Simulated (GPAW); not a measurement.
**Convergence study of the k-point mesh at a smearing width of 0.05 eV for Ge (R-3m, 2 atoms in the cell)**

```xyz
2
Lattice="0.0000 2.8431 2.8431 2.8431 0.0000 2.8431 2.8431 2.8431 0.0000" Properties=species:S:1:pos:R:3 pbc="T T T"
Ge     0.0289     0.0289     0.0289
Ge     1.4216     1.4216     1.4216
```

Computed with PBE, GPAW PAW datasets PBE (gpaw-data 1.0.1) (plane waves; GPAW).

Base settings: mode = pw; ecut = 600 eV; xc = PBE; kpts = 5 5 5; mesh shift (steps) = 0 0 0; occupations.name = fermi-dirac; occupations.width = 0.01 eV; nbands = -8; convergence.bands = -6; symmetry.symmorphic = false.

In this ladder: occupations.width = 0.05 eV; nbands = -10; convergence.bands = default.

The second cell is the first with its lattice scaled by 0.98.

Only quantities that move along the ladder and can be compared are tabulated.

The count of work is k-points × plane waves × bands × iterations; it is no time. Core times come from one kind of shared machine, to one figure; runs under 30 s give none.

The starting cell has typed, rounded lattice constants, without a prior relaxation at this level. Its lattice was rescaled by up to half a per cent. One atom was moved a little off its site on purpose. In the base run, with a pressure of about 3 GPa the cell is away from its equilibrium volume at this level.

```tsv
kpts	free energy less the last step's (meV/atom)	energy of the compressed cell less the first (meV/atom)	pressure (GPa)	largest difference of a force vector from the last step's (eV/Å)	count of work / last	core time / last (rough)
4 4 4	126.51	49.73	3.96	0.117	0.011	–
5 5 5	49.81	45.94	3.26	0.050	0.018	–
6 6 6	21.72	45.03	3.03	0.027	0.024	–
8 8 8	5.31	44.78	2.91	0.012	0.049	–
9 9 9	2.87	44.83	2.90	0.008	0.065	–
11 11 11	0.93	44.95	2.91	0.005	0.11	–
13 13 13	0.32	45.03	2.91	0.005	0.18	–
16 16 16	0.06	45.06	2.90	0.003	0.32	0.3
20 20 20	0.00	45.06	2.90	0.001	0.59	0.6
24 24 24	0.00	45.05	2.89	0.000	1.0	1
```

Coarsest kpts that holds the energy of the compressed cell less the first within 0.5 meV/atom of the last step, with all finer ones: 6 6 6, at 0.024 of the last step's count of work; the step before is off by 0.89 meV/atom.

Coarsest kpts that holds the free energy within 0.5 meV/atom of the last step, with all finer ones: 13 13 13, at 0.18 of the last step's count of work; the step before is off by 0.93 meV/atom.

Coarsest kpts that holds the pressure within 0.05 GPa of the last step, with all finer ones: 8 8 8, at 0.049 of the last step's count of work; the step before is off by 0.14 GPa.

The energy difference between the two cells stays within 1 meV/atom of the last step's from 5 5 5 on, the total only from 11 11 11 on: much of the error is common to both cells and cancels.
